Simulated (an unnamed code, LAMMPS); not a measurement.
## Ladder of methods for the bulk modulus of cubic perovskite LaAlO₃ (cubic high-temperature phase)

Reference value: 215 ± 4 GPa (measured, room temperature, no zero-point or thermal correction, cubic phase above 14 GPa, extrapolated to zero pressure; as tabulated in Guennou et al. (2011), arXiv:1105.1276).

| level (code) | value (GPa) | cell (Å³/atom) | difference (%) |
|---|---|---|---|
| ionic model bush1994 (shell model, LAMMPS) | 292 | 11.17 | +36 |
| ionic model grimes1999 (shell model, LAMMPS) | 289 | 11.17 | +34 |
| LDA (unnamed code) | 223 | 10.45 | +3.7 |
| PBE (unnamed code) | 192 | 11.08 | -10.7 |
| PBE+SOC (unnamed code) | 192 | 11.08 | -10.7 |
| PBEsol (unnamed code) | 208 | 10.73 | -3.3 |
| PBEsol+SOC (unnamed code) | 208 | 10.73 | -3.3 |
| r²SCAN (unnamed code) | 212 | 10.86 | -1.4 |
| r²SCAN+SOC (unnamed code) | 212 | 10.86 | -1.4 |
| HSE06 (unnamed code) | 213 | 10.77 | -0.9 |
| PBE0 (unnamed code) | 213 | 10.78 | -0.9 |

Leaving aside ionic model bush1994, ionic model grimes1999, which can be fitted to such values or carry a doubt: The reference is not for a static lattice or low temperature, so close values are not ranked against it.

The measured value isn't corrected to a static lattice, so vibrations enter the comparison. A static lattice is as a rule stiffer than a warm one, by over a tenth in soft solids.  Ionic model bush1994, ionic model grimes1999, LDA, PBE, PBE+SOC, PBEsol, PBEsol+SOC, r²SCAN, r²SCAN+SOC, HSE06, PBE0: the relaxation could not lower the start's symmetry, so the cell can be a saddle point above a distorted one. Each level is taken at its own relaxed cell. Cutoffs and k meshes differ between the levels. The unnamed code's density-functional and Hartree–Fock values are scalar-relativistic unless marked +SOC, with PAW data made under PBE.

Empirical potentials (ionic model bush1994, ionic model grimes1999) are fitted to chosen data, which need not cover the solid at hand: agreement can be built in, and what lay outside the fit can be far off.

Differences are worked out from the printed values.

The unnamed code is a quantum-chemistry and plane-wave program.
